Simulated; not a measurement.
```yaml
crystal:
  lattice:
    - [4.60327, 0.00000, 0.00000]
    - [0.00000, 6.51000, 0.00000]
    - [0.00000, 0.00000, 32.93953]
  atoms:
    - { symbol: Sn, position: [0.00000, 0.99798, 0.00631] }
    - { symbol: Sn, position: [0.50000, 0.25077, 0.99610] }
    - { symbol: Sn, position: [0.50000, 0.45917, 0.07256] }
    - { symbol: Sn, position: [0.00000, 0.71652, 0.07371] }
    - { symbol: Sn, position: [0.00000, 0.96619, 0.14559] }
    - { symbol: Sn, position: [0.50000, 0.22301, 0.14574] }
    - { symbol: Sn, position: [0.50000, 0.46582, 0.21813] }
    - { symbol: Sn, position: [0.00000, 0.72261, 0.21813] }
    - { symbol: Sn, position: [0.00000, 0.96619, 0.29068] }
    - { symbol: Sn, position: [0.50000, 0.22301, 0.29052] }
    - { symbol: Sn, position: [0.50000, 0.45917, 0.36370] }
    - { symbol: Sn, position: [0.00000, 0.71652, 0.36255] }
    - { symbol: Sn, position: [0.00000, 0.99798, 0.42996] }
    - { symbol: Sn, position: [0.50000, 0.25077, 0.44017] }
    - { symbol: Mg, position: [0.50000, 0.51740, 0.50807] }
    - { symbol: Te, position: [0.00000, 0.77072, 0.50785] }
    - { symbol: Mg, position: [0.00000, 0.02765, 0.57786] }
    - { symbol: Te, position: [0.50000, 0.27534, 0.57913] }
    - { symbol: Mg, position: [0.50000, 0.52580, 0.64866] }
    - { symbol: Te, position: [0.00000, 0.77578, 0.64781] }
    - { symbol: Mg, position: [0.00000, 0.02441, 0.71813] }
    - { symbol: Te, position: [0.50000, 0.27451, 0.71813] }
    - { symbol: Mg, position: [0.50000, 0.52580, 0.78760] }
    - { symbol: Te, position: [0.00000, 0.77578, 0.78845] }
    - { symbol: Mg, position: [0.00000, 0.02765, 0.85840] }
    - { symbol: Te, position: [0.50000, 0.27534, 0.85714] }
    - { symbol: Mg, position: [0.50000, 0.51740, 0.92819] }
    - { symbol: Te, position: [0.00000, 0.77072, 0.92841] }
```

Method: PBE (plane waves to 420 eV, PAW). Spin–orbit coupling is left out; with elements this heavy it can move edges by tenths of an eV. Its k-point mesh 7×5×1, Fermi–Dirac width 0.01 eV.

Q: This cell holds two materials in layers. Name them, and give its gap.

A: A (110) superlattice of 7 layers of Sn and 7 of MgTe (both in the zinc blende type), in-plane lattice that of MgTe; the cell holds Sn14Mg7Te7 (MgTe held in this type, which need not be the stable form).
The strain of bulk Sn held on this lattice, in plane and along the normal is -2.23 %, then +1.67 % and the PBE gap of the superlattice over the mesh and listed points off it is closed, bands overlapping by 0.2 eV.
